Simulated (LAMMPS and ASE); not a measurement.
Interatomic potentials scored against PBE on 6 thermal frames of CSi3 melt or glass, 64 atoms, from CHGNet MD at 2810 K and 0 GPa (started from the melt; by its diffusion the run was liquid).

Reference: DFT, PBE, plane waves, the unnamed code's default PAW set, run with the unnamed code at one k-point, whose own sampling error enters the misses (most for metals); rms force 1.61 eV/Å, static pressure 0.4 GPa, which carries the basis error of a finite cutoff. Potentials ran in LAMMPS and ASE. The frames were drawn by MD with CHGNet 0.3.0, so they lie where that potential goes, which can favour it. The MPtrj networks were trained on PBE and PBE+U, and their training set holds relaxations of crystals, many of these compositions among them. Potentials trained on another functional, or fitted to measurement, also carry the gap between that and the reference. The classical SiC files were made chiefly for the 1:1 compound, and this Si-rich melt lies outside that domain (far outside for SiC.vashishta, which has no bonding between like atoms), so their misses here don't tell how they do on crystalline SiC.

- SevenNet-0: SevenNet-0, trained on MPtrj
- SiC.edip: classical MD, LAMMPS pair style edip/multi, file SiC.edip
- CHGNet 0.3.0: CHGNet 0.3.0, trained on MPtrj (PBE and PBE+U)
- SiC_1994.tersoff: classical MD, LAMMPS pair style tersoff, file SiC_1994.tersoff
- CHGNet r2SCAN: CHGNet transfer-learned on r2SCAN data
- SiC.gw: classical MD, LAMMPS pair style gw, file SiC.gw
- SiC_Erhart-Albe.tersoff: classical MD, LAMMPS pair style tersoff, file SiC_Erhart-Albe.tersoff
- SevenNet-l3i5: SevenNet-l3i5, trained on MPtrj
- SiCGe.tersoff-Si(D)-C: classical MD, LAMMPS pair style tersoff, file SiCGe.tersoff (SiCGe.tersoff-Si(D)-C)
- SiC.vashishta: classical MD, LAMMPS pair style vashishta, file SiC.vashishta
- MEAM SiC.meam: classical MD, LAMMPS pair style meam, file SiC.meam

```csv
potential,force RMSE (eV/Å),RMSE over rms force,force correlation,relative energy RMSE (meV/atom),static pressure miss (GPa)
SevenNet-0,0.46,0.29,[?],18,-2.4
SiC.edip,3.5,2.18,0.52,25,[?]
CHGNet 0.3.0,0.54,0.33,[?],21,-1.8
SiC_1994.tersoff,3.5,2.17,0.71,74,[?]
CHGNet r2SCAN,0.67,0.42,0.91,27,-4.8
SiC.gw,3.9,2.41,0.44,87,-16.7
SiC_Erhart-Albe.tersoff,3.1,1.92,0.74,100,+10.7
SevenNet-l3i5,0.46,0.29,[?],15,-2.3
SiCGe.tersoff-Si(D)-C,3.7,2.29,0.68,96,+9.3
SiC.vashishta,38,23.32,0.04,760,+85.1
MEAM SiC.meam,430,264.83,0.13,4900,+159.0
```

Problem. Fill in the missing entries.

Solution. 
- SiC_1994.tersoff, static pressure miss (GPa): +7.1
- SiC.edip, static pressure miss (GPa): +5.0
- CHGNet 0.3.0, force correlation: 0.94
- SevenNet-l3i5, force correlation: 0.96
- SevenNet-0, force correlation: 0.96
